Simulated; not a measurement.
Start of a relaxation of (In,Ga)2O3 alloy cell GaIn3O6 (bixbyite start), prepared with a machine-learned potential:

```yaml
crystal:
  lattice:
    - [10.07562, 0.00040, -0.00016]
    - [0.00040, 10.07550, 0.00416]
    - [-0.00016, 0.00416, 10.07556]
  atoms:
    - { symbol: In, position: [0.75345, 0.25627, 0.24130] }
    - { symbol: In, position: [0.24847, 0.75259, 0.75048] }
    - { symbol: Ga, position: [0.24843, 0.24625, 0.24638] }
    - { symbol: In, position: [0.75252, 0.74784, 0.75178] }
    - { symbol: In, position: [0.24398, 0.75368, 0.25314] }
    - { symbol: Ga, position: [0.75390, 0.25496, 0.75487] }
    - { symbol: In, position: [0.24994, 0.24327, 0.75518] }
    - { symbol: In, position: [0.75404, 0.74766, 0.25168] }
    - { symbol: In, position: [0.00614, 0.25624, 0.46568] }
    - { symbol: In, position: [0.49659, 0.75282, 0.97148] }
    - { symbol: Ga, position: [0.03556, 0.49354, 0.24490] }
    - { symbol: In, position: [0.53077, 0.00704, 0.75573] }
    - { symbol: In, position: [0.46965, 0.49533, 0.75455] }
    - { symbol: In, position: [0.97371, 0.00531, 0.24543] }
    - { symbol: Ga, position: [0.24789, 0.03551, 0.49592] }
    - { symbol: In, position: [0.75369, 0.52553, 0.99941] }
    - { symbol: In, position: [0.75357, 0.46520, 0.50334] }
    - { symbol: Ga, position: [0.24775, 0.97484, 0.00159] }
    - { symbol: In, position: [0.00335, 0.74456, 0.03043] }
    - { symbol: In, position: [0.50159, 0.24550, 0.53188] }
    - { symbol: In, position: [0.03322, 0.00383, 0.75016] }
    - { symbol: In, position: [0.52701, 0.49640, 0.24921] }
    - { symbol: In, position: [0.24672, 0.45811, 0.00387] }
    - { symbol: In, position: [0.75114, 0.97289, 0.50130] }
    - { symbol: In, position: [0.46084, 0.00657, 0.24970] }
    - { symbol: Ga, position: [0.96939, 0.49259, 0.75073] }
    - { symbol: In, position: [0.75160, 0.04018, 0.99554] }
    - { symbol: In, position: [0.24608, 0.52672, 0.49911] }
    - { symbol: Ga, position: [0.49600, 0.24560, 0.03315] }
    - { symbol: In, position: [0.00164, 0.74571, 0.53343] }
    - { symbol: In, position: [0.49738, 0.75487, 0.46855] }
    - { symbol: Ga, position: [0.99789, 0.25464, 0.96390] }
    - { symbol: O, position: [0.34374, 0.61631, 0.89400] }
    - { symbol: O, position: [0.84919, 0.12468, 0.38500] }
    - { symbol: O, position: [0.10027, 0.33857, 0.11813] }
    - { symbol: O, position: [0.60821, 0.85009, 0.62205] }
    - { symbol: O, position: [0.89615, 0.16246, 0.10559] }
    - { symbol: O, position: [0.38859, 0.65242, 0.62059] }
    - { symbol: O, position: [0.60938, 0.16971, 0.88357] }
    - { symbol: O, position: [0.09928, 0.64151, 0.37604] }
    - { symbol: O, position: [0.39279, 0.33649, 0.89143] }
    - { symbol: O, position: [0.89381, 0.84998, 0.38142] }
    - { symbol: O, position: [0.13075, 0.11018, 0.34420] }
    - { symbol: O, position: [0.61951, 0.61106, 0.84881] }
    - { symbol: O, position: [0.89175, 0.39860, 0.34075] }
    - { symbol: O, position: [0.37163, 0.90488, 0.85857] }
    - { symbol: O, position: [0.34709, 0.37781, 0.61429] }
    - { symbol: O, position: [0.84886, 0.88134, 0.10676] }
    - { symbol: O, position: [0.11870, 0.14970, 0.61080] }
    - { symbol: O, position: [0.61095, 0.65287, 0.12083] }
    - { symbol: O, position: [0.37773, 0.36977, 0.15985] }
    - { symbol: O, position: [0.88224, 0.88983, 0.65609] }
    - { symbol: O, position: [0.61410, 0.34495, 0.38152] }
    - { symbol: O, position: [0.11361, 0.85162, 0.88425] }
    - { symbol: O, position: [0.89614, 0.34726, 0.62905] }
    - { symbol: O, position: [0.38345, 0.85112, 0.11943] }
    - { symbol: O, position: [0.37685, 0.16217, 0.37831] }
    - { symbol: O, position: [0.90290, 0.63893, 0.87453] }
    - { symbol: O, position: [0.61056, 0.11802, 0.14732] }
    - { symbol: O, position: [0.11333, 0.59846, 0.66157] }
    - { symbol: O, position: [0.37852, 0.61266, 0.34609] }
    - { symbol: O, position: [0.88078, 0.12530, 0.83780] }
    - { symbol: O, position: [0.61771, 0.89503, 0.34451] }
    - { symbol: O, position: [0.10595, 0.38491, 0.84537] }
    - { symbol: O, position: [0.16101, 0.38010, 0.36843] }
    - { symbol: O, position: [0.65384, 0.88326, 0.89287] }
    - { symbol: O, position: [0.15828, 0.88639, 0.60116] }
    - { symbol: O, position: [0.63900, 0.37684, 0.09949] }
    - { symbol: O, position: [0.12595, 0.89911, 0.14248] }
    - { symbol: O, position: [0.62695, 0.38219, 0.66469] }
    - { symbol: O, position: [0.88873, 0.59915, 0.15783] }
    - { symbol: O, position: [0.37663, 0.09879, 0.64053] }
    - { symbol: O, position: [0.33817, 0.12127, 0.10117] }
    - { symbol: O, position: [0.85100, 0.61224, 0.61658] }
    - { symbol: O, position: [0.33715, 0.89183, 0.39789] }
    - { symbol: O, position: [0.84860, 0.37403, 0.88621] }
    - { symbol: O, position: [0.14587, 0.11918, 0.90386] }
    - { symbol: O, position: [0.65299, 0.61860, 0.39462] }
    - { symbol: O, position: [0.15113, 0.60912, 0.11848] }
    - { symbol: O, position: [0.66624, 0.12714, 0.62142] }
```

Level of theory: PBE (plane waves to 420 eV, PAW). No spin–orbit coupling. Its k-point mesh 2×2×2 shifted by 0.5, 0.5, 0.5, Fermi–Dirac width 0.01 eV.

Held fixed: nothing of the cell; free forces relaxed under 0.03 eV/Å.

What does it relax into, and how much energy is released?

The energy falls by 0.092 eV, and the end has space group P1.

```yaml
crystal:
  lattice:
    - [10.06747, 0.00512, 0.00511]
    - [0.00512, 10.07179, 0.04643]
    - [0.00511, 0.04643, 10.07741]
  atoms:
    - { symbol: In, position: [0.75277, 0.25659, 0.24121] }
    - { symbol: In, position: [0.24921, 0.75163, 0.75242] }
    - { symbol: Ga, position: [0.24802, 0.24533, 0.24563] }
    - { symbol: In, position: [0.75206, 0.74815, 0.75241] }
    - { symbol: In, position: [0.24407, 0.75247, 0.25346] }
    - { symbol: Ga, position: [0.75424, 0.25562, 0.75242] }
    - { symbol: In, position: [0.25001, 0.24237, 0.75409] }
    - { symbol: In, position: [0.75334, 0.74917, 0.25217] }
    - { symbol: In, position: [0.00681, 0.25403, 0.46145] }
    - { symbol: In, position: [0.49630, 0.75293, 0.97196] }
    - { symbol: Ga, position: [0.03683, 0.49486, 0.24559] }
    - { symbol: In, position: [0.53383, 0.00661, 0.75578] }
    - { symbol: In, position: [0.46849, 0.49539, 0.75643] }
    - { symbol: In, position: [0.97199, 0.00516, 0.24296] }
    - { symbol: Ga, position: [0.24980, 0.03636, 0.49655] }
    - { symbol: In, position: [0.75384, 0.52811, 0.99901] }
    - { symbol: In, position: [0.75519, 0.46464, 0.50319] }
    - { symbol: Ga, position: [0.24793, 0.97268, 0.00215] }
    - { symbol: In, position: [0.00328, 0.74502, 0.03201] }
    - { symbol: In, position: [0.50170, 0.24687, 0.53374] }
    - { symbol: In, position: [0.03495, 0.00331, 0.74927] }
    - { symbol: In, position: [0.52829, 0.49695, 0.25027] }
    - { symbol: In, position: [0.24477, 0.45524, 0.00430] }
    - { symbol: In, position: [0.75182, 0.97191, 0.50060] }
    - { symbol: In, position: [0.45793, 0.00679, 0.24937] }
    - { symbol: Ga, position: [0.96598, 0.49279, 0.75037] }
    - { symbol: In, position: [0.75017, 0.04251, 0.99513] }
    - { symbol: In, position: [0.24623, 0.52811, 0.49992] }
    - { symbol: Ga, position: [0.49706, 0.24756, 0.03473] }
    - { symbol: In, position: [0.00144, 0.74660, 0.53587] }
    - { symbol: In, position: [0.49785, 0.75512, 0.46890] }
    - { symbol: Ga, position: [0.99777, 0.25298, 0.96081] }
    - { symbol: O, position: [0.34306, 0.61384, 0.89609] }
    - { symbol: O, position: [0.84863, 0.12328, 0.38282] }
    - { symbol: O, position: [0.10021, 0.33569, 0.11563] }
    - { symbol: O, position: [0.60902, 0.85007, 0.62111] }
    - { symbol: O, position: [0.89391, 0.16337, 0.10341] }
    - { symbol: O, position: [0.38816, 0.65309, 0.62125] }
    - { symbol: O, position: [0.60959, 0.17102, 0.88360] }
    - { symbol: O, position: [0.09993, 0.64313, 0.37906] }
    - { symbol: O, position: [0.39123, 0.33480, 0.89273] }
    - { symbol: O, position: [0.89391, 0.84931, 0.38175] }
    - { symbol: O, position: [0.12892, 0.11061, 0.34027] }
    - { symbol: O, position: [0.61732, 0.61211, 0.84942] }
    - { symbol: O, position: [0.89264, 0.39790, 0.33877] }
    - { symbol: O, position: [0.37352, 0.90384, 0.85888] }
    - { symbol: O, position: [0.34703, 0.37901, 0.61465] }
    - { symbol: O, position: [0.84747, 0.88357, 0.10644] }
    - { symbol: O, position: [0.12117, 0.14985, 0.60731] }
    - { symbol: O, position: [0.61162, 0.65365, 0.12117] }
    - { symbol: O, position: [0.37948, 0.36904, 0.16048] }
    - { symbol: O, position: [0.88388, 0.88963, 0.65672] }
    - { symbol: O, position: [0.61499, 0.34497, 0.38314] }
    - { symbol: O, position: [0.11396, 0.84980, 0.88462] }
    - { symbol: O, position: [0.89686, 0.34471, 0.62510] }
    - { symbol: O, position: [0.38243, 0.85022, 0.11923] }
    - { symbol: O, position: [0.37627, 0.16190, 0.38072] }
    - { symbol: O, position: [0.90154, 0.64123, 0.87715] }
    - { symbol: O, position: [0.60767, 0.12018, 0.14780] }
    - { symbol: O, position: [0.11245, 0.59841, 0.66265] }
    - { symbol: O, position: [0.38035, 0.61282, 0.34686] }
    - { symbol: O, position: [0.88284, 0.12670, 0.83626] }
    - { symbol: O, position: [0.61620, 0.89653, 0.34462] }
    - { symbol: O, position: [0.10440, 0.38223, 0.84387] }
    - { symbol: O, position: [0.16200, 0.38139, 0.36748] }
    - { symbol: O, position: [0.65498, 0.88480, 0.89267] }
    - { symbol: O, position: [0.15940, 0.88701, 0.60264] }
    - { symbol: O, position: [0.64087, 0.37881, 0.09988] }
    - { symbol: O, position: [0.12391, 0.89651, 0.14316] }
    - { symbol: O, position: [0.62605, 0.38344, 0.66487] }
    - { symbol: O, position: [0.88908, 0.60095, 0.15805] }
    - { symbol: O, position: [0.37926, 0.09965, 0.64342] }
    - { symbol: O, position: [0.33513, 0.11932, 0.10259] }
    - { symbol: O, position: [0.85019, 0.61036, 0.61948] }
    - { symbol: O, position: [0.33623, 0.89243, 0.39719] }
    - { symbol: O, position: [0.84727, 0.37719, 0.88235] }
    - { symbol: O, position: [0.14769, 0.11625, 0.90186] }
    - { symbol: O, position: [0.65420, 0.61870, 0.39534] }
    - { symbol: O, position: [0.15185, 0.60620, 0.12068] }
    - { symbol: O, position: [0.66723, 0.12661, 0.62058] }
```
